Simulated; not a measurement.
Consider the formation energy of CuC16 (Cm) from the elements. Reaction: Cu (fcc) + 16 C (graphite) → CuC16 (Cm). A negative value means that the right-hand side lies lower. The value is per atom of the solid.

CuC16 (Cm), 17 atoms in the cell; this is a structure built by hand that this text hasn't matched to a measured one; spin state with PBE: run without spin, k-point mesh 8×8×5 on the run's own vectors.
```xyz
17
Lattice="-4.2952 2.4810 -0.1077 -4.2952 -2.4810 -0.1077 -1.2532 0.0000 7.2305" Properties=species:S:1:pos:R:3 pbc="T T T"
C      0.4563     0.0000    -0.0994
C     -0.9732     0.0000    -0.1217
C     -9.1409     0.0000     3.6938
C     -1.9817     0.0000     3.8764
C     -1.6964    -1.2306    -0.1279
C     -3.1254    -1.2415    -0.1841
C     -6.9988     1.2488     3.7397
C     -4.1227    -1.2482     3.8118
C     -1.6964     1.2306    -0.1279
C     -3.1254     1.2415    -0.1841
C     -6.9988    -1.2488     3.7397
C     -4.1227     1.2482     3.8118
C     -3.8258     0.0000    -0.1925
C     -5.2689     0.0000    -0.2063
C     -4.8366     0.0000     3.7614
C     -6.2841     0.0000     3.7170
Cu    -5.4861     0.0000     1.7916
```

Cu (fcc, Fm-3m), 1 atom in the cell; spin state with PBE: run without spin, k-point mesh 28×28×28 on the run's own vectors. Conventional cell: a = b = c = 3.563 Å, α = β = γ = 90.00°.

C (graphite, P6₃/mmc), 4 atoms in the cell, k-point mesh 18×18×6 on the run's own vectors. Conventional cell: a = b = 2.4650 Å, c = 6.7419 Å, α = β = 90.00°, γ = 120.00°.

All numbers come from an electronic-structure code, plane waves with PAW, the program's default PAW set, cutoff 420 eV, 500 eV for r2SCAN. The structures are at rest with PBE+D3(BJ); other levels are single points on them. Neutral cells; Fermi-Dirac smearing of at most 0.10 eV in the solids, energies taken to zero width. The lattices are those relaxed with PBE+D3(BJ), so at other levels the solids can be strained, which adds to the spread. Larger cells are relaxed on a coarser mesh till forces fall under 0.03 eV/Å, which some starts already meet. A dispersion term (D3(BJ), or D4 for r2SCAN) was computed beside these levels and is taken off wherever the name lacks it. Static lattices, no vibrational contributions. Cells are local rest points, mostly with their start's symmetry.

Q: What value does PBE give?

A: 0.15 eV/atom, for Cu (fcc) + 16 C (graphite) → CuC16 (Cm).

Q: How does the value move with the functional?

A: 
```json
[
 {"Functional": "PBE+D3(BJ)", "value (eV/atom)": "0.17", "less PBE": "0.02"},
 {"Functional": "r2SCAN", "value (eV/atom)": "0.16", "less PBE": "0.01"}
]
```

The levels shown span 0.02 eV/atom, from PBE (0.15) to PBE+D3(BJ) (0.17).
